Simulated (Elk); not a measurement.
**A short convergence ladder for Zn (P-3m1, 2 atoms in the cell)**

```xyz
2
Lattice="1.3366 -2.3151 0.0000 1.3366 2.3151 0.0000 0.0000 0.0000 4.9748" Properties=species:S:1:pos:R:3 pbc="T T T"
Zn     1.3366     0.7717     1.2937
Zn     1.3366    -0.7717     3.7311
```

Base method: PBE, all-electron FP-LAPW, Elk's shipped species files, APW+lo basis with extra local orbitals run with Elk 10.2.4.

Base settings: xctype = 20; rgkmax = 7.5; swidth = 0.00367493 Ha; ngridk = 7 7 3; tforce = true; gmaxvr = 18 1/bohr; lmaxapw = 10; lmaxo = 8; nxlo = 2; lorbcnd = true.

**The k-point mesh**

Only quantities that move along the ladder and can be compared are tabulated.

```csv
ngridk,free energy less the last step's (meV/atom)
2 2 1,713.31
4 4 2,-136.71
7 7 3,-22.29
10 10 5,0.00
```

Coarsest ngridk that holds the free energy within 5 meV/atom: not settled: the last two steps still differ by 22 meV/atom, over half the tolerance, so the ladder does not show it.

On the base run: the starting cell has typed, rounded lattice constants, without a prior relaxation at this level. Its lattice was rescaled by up to half a per cent. One atom was moved a little off its site on purpose. Values depend on the basis (sphere radii, cutoffs, local orbitals), which need not be converged. Without a gap this mesh is coarse (it stands for a supercell whose shortest vector is 15 Å).
